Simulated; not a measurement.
## How far PBE and r2SCAN part for KCl, pressure 3 GPa

Start from KCl in the rock salt structure (space group Fm-3m, No. 225; a = 6.381 Å).

(Cell as relaxed with PBE.)

Levels (PAW): PBE (420 eV, no SOC); r2SCAN (500 eV, scalar-relativistic without spin-orbit coupling).

Each level relaxes its own structure.

```csv
base,PBE,r2SCAN
volume per atom,32.48 Å³,31.14 Å³
lattice parameter a,6.381 Å,6.292 Å
band gap,5.05 eV,5.83 eV
```

Modification: a hydrostatic pressure of 3 GPa. The rock salt structure is kept, though real KCl takes the CsCl structure at this pressure.

```tsv
quantity	PBE	r2SCAN
valley order (the lowest conduction-band minima on the path, energy above the VBM, named in the base's zone)	Γ 5.52 eV; X along ⟨100⟩ 6.43 eV	___
shift of the gap caused by the change	+0.48 eV	___
shortest interatomic distance	3.052 Å	___
```

Problem. Predict the r2SCAN column.

Solution. 
- valley order (the lowest conduction-band minima on the path, energy above the VBM, named in the base's zone), r2SCAN: Γ 6.27 eV; X along ⟨100⟩ 6.88 eV
- shift of the gap caused by the change, r2SCAN: +0.45 eV
- shortest interatomic distance, r2SCAN: 3.026 Å

Both order the valleys alike; PBE's shift of the gap caused by the change lies 0.03 eV above r2SCAN's; PBE's shortest interatomic distance lies 0.026 Å above r2SCAN's (0.9 %). Neither level is exact; r2SCAN is the comparison here, not a measurement.

Load acts through the strain it causes; cell and atoms are relaxed under it. Gaps are Kohn–Sham eigenvalue differences; semilocal functionals usually give less than the measured gap. No phonon test of stability was made.
